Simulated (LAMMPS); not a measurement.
MD of CdSe (zinc blende) at zero pressure, 4096 atoms, as a crystal; each row is its own run.

Level of theory: classical MD, pair style sw, file CdTeZnSeHgS0.sw (LAMMPS).

```csv
T (K),volume (Å³/atom)
200,27.798
300,27.856
680,28.072
900,28.197
1120,28.327
1350,28.468
1800,28.779
```

### Question
Fit a straight line, y = a + b x, to these rows (x is the first column, y the second) and predict the run at x = 1580.

### Answer
Least squares gives a = 27.665 and b = 0.0006049. At x = 1580 the fit predicts 28.621 Å³/atom. The run itself gave 28.622 ± 0.002 Å³/atom, so the fit is 0.0035 % low, within the run's error. So close a match is partly luck: the volumes curve upwards with temperature, and the line crosses them near this point but runs clearly too low at 1800 K.

Caution: in nature this polymorph isn't the stable one over the whole range of temperature at this pressure, and real CdSe is already liquid at 1580 and 1800 K. Short runs from a perfect crystal can keep its starting form above melting, so the volumes at these two temperatures are those of a crystal, not of the real liquid. The model's own melting point may differ from the real one.
